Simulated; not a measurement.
**MgS, pressure series**

Base system: MgS in the rock salt structure (space group Fm-3m, No. 225; a = 5.1820 Å).

Cell and atoms are relaxed at each pressure.

All numbers come from PBEsol, spin-orbit coupling left out.

| case | band gap | electron mass | smallest direct gap |
|---|---|---|---|
| base | 2.73 eV | 0.53 mₑ along k, 0.29 mₑ across (at X) | 3.69 eV |
| pressure −2 GPa | 2.67 eV | 0.52 mₑ along k, 0.29 mₑ across (at X) | 3.48 eV |
| pressure −1 GPa | 2.70 eV | 0.53 mₑ along k, 0.29 mₑ across (at X) | 3.59 eV |
| pressure 0.3 GPa | 2.73 eV | 0.53 mₑ along k, 0.29 mₑ across (at X) | 3.72 eV |
| pressure 0.7 GPa | 2.74 eV | 0.53 mₑ along k, 0.29 mₑ across (at X) | 3.76 eV |
| pressure 1.5 GPa | (withheld) | – | (withheld) |
| pressure 3 GPa | 2.80 eV | 0.53 mₑ along k, 0.29 mₑ across (at X) | 3.98 eV |
| pressure 5 GPa | 2.84 eV | 0.54 mₑ along k, 0.29 mₑ across (at X) | 4.16 eV |
| pressure 7.5 GPa | 2.88 eV | 0.54 mₑ along k, 0.29 mₑ across (at X) | 4.37 eV |
| pressure 10 GPa | 2.92 eV | 0.55 mₑ along k, 0.29 mₑ across (at X) | 4.57 eV |

**Question.** Fill in the two withheld values.

**Answer.** 
- pressure 1.5 GPa, band gap: 2.76 eV
- pressure 1.5 GPa, smallest direct gap: 3.84 eV

Load acts through the strain it causes; cell and atoms are relaxed under it. Masses are band curvatures over ±0.01 Å⁻¹ around the edge. Along k means along the line from Γ to the band edge. Stability against distortions was not tested. Competing high-pressure phases were not computed.
